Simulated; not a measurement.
```
CELL_PARAMETERS angstrom
      0.00000     6.10122     6.10122
      6.10122     0.00000     6.10122
      6.08737     6.08737     0.01385
ATOMIC_POSITIONS crystal
  Cd 0.00087 0.00087 0.99738
  Mg 0.99893 0.99893 0.50322
  Cd 0.00087 0.50087 0.99738
  Mg 0.99893 0.49893 0.50322
  Cd 0.50087 0.00087 0.99738
  Mg 0.49893 0.99893 0.50322
  Cd 0.50087 0.50087 0.99738
  Mg 0.49893 0.49893 0.50322
  Se 0.12217 0.12217 0.13348
  Se 0.12803 0.12803 0.61591
  Se 0.12217 0.62217 0.13348
  Se 0.12803 0.62803 0.61591
  Se 0.62217 0.12217 0.13348
  Se 0.62803 0.12803 0.61591
  Se 0.62217 0.62217 0.13348
  Se 0.62803 0.62803 0.61591
```

The mixing enthalpy is taken against the end members in the zinc blende type (which need not be the stable form of MgSe and CdSe), relaxed in the same cell and mesh.

These are PBE (plane waves to 420 eV, PAW) values and carry that method's errors. Spin–orbit coupling is left out; PBE gaps are too small against experiment. Its k-point mesh 4×4×4, Fermi–Dirac width 0.01 eV.

Give the composition and order of this alloy cell, and its volume, bond lengths, mixing enthalpy and gap.

A 16-atom cell of (Mg,Cd)Se started in the zinc blende structure, site fractions Mg 0.500, Cd 0.500, short-range order 0.00 among the nearest mixed sites of the first mixed sublattice (0 is random, a negative value favours unlike neighbours), space group R3m at the end, an ordered arrangement that its symmetry holds.
- volume per atom: 28.29 Å³
- Cd–Se bonds (within 1.22 times the sum of covalent radii): 2.670 Å on average, from 2.668 to 2.678 (16)
- Mg–Se bonds (within 1.22 times the sum of covalent radii): 2.609 Å on average, from 2.596 to 2.613 (16)
- mixing enthalpy per site of the mixed sublattice: 8 meV
- departure of the mean lattice parameter from Vegard's line: under 0.15 %, inside the noise of the relaxations
- PBE gap over the mesh and listed points off it: 1.26 eV
